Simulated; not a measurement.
Reference: SiO₂ (P4_2/mnm), PBEsol, rigid bands (plane waves, PAW, scalar-relativistic); axes and stresses refer to this cell.

```xyz
6
Lattice="4.1945 0.0000 0.0000 0.0000 4.1945 0.0000 0.0000 0.0000 2.6784" Properties=species:S:1:pos:R:3 pbc="T T T"
Si     0.0000     0.0000     0.0000
Si     2.0973     2.0973     1.3392
O      1.2838     1.2838     0.0000
O      0.8135     3.3810     1.3392
O      2.9107     2.9107     0.0000
O      3.3810     0.8135     1.3392
```

The hole mass along x comes out as 1.11 mₑ, the band gap comes out as 5.35 eV and the Seebeck coefficient, p-type 1e19 cm⁻³ is 329 μV/K.

Q: Change: functional PBE, cell relaxed with it. What happens to hole mass along x, band gap, Seebeck coefficient, p-type 1e19 cm⁻³?

A: hole mass along x increases to 1.15 mₑ; band gap falls to 5.04 eV; Seebeck coefficient, p-type 1e19 cm⁻³ moves little, to 335 μV/K.

Q: Change: functional r2SCAN on the same cell. What happens to hole mass along x, band gap, Seebeck coefficient, p-type 1e19 cm⁻³?

A: hole mass along x moves little, to 1.14 mₑ; band gap increases to 6.35 eV; Seebeck coefficient, p-type 1e19 cm⁻³ moves little, to 331 μV/K.

Masses are for dilute carriers at 300 K, harmonic means over directions unless an axis is named. Seebeck coefficients are for the stated density at 300 K, with one relaxation time for all states and whether or not that doping can be reached. Spin-orbit coupling is left out unless a row names it. 

SiO2 (P4_2/mnm) is not the form stable at room temperature and pressure; it is a metastable, high-pressure, high- or low-temperature or hypothetical form.
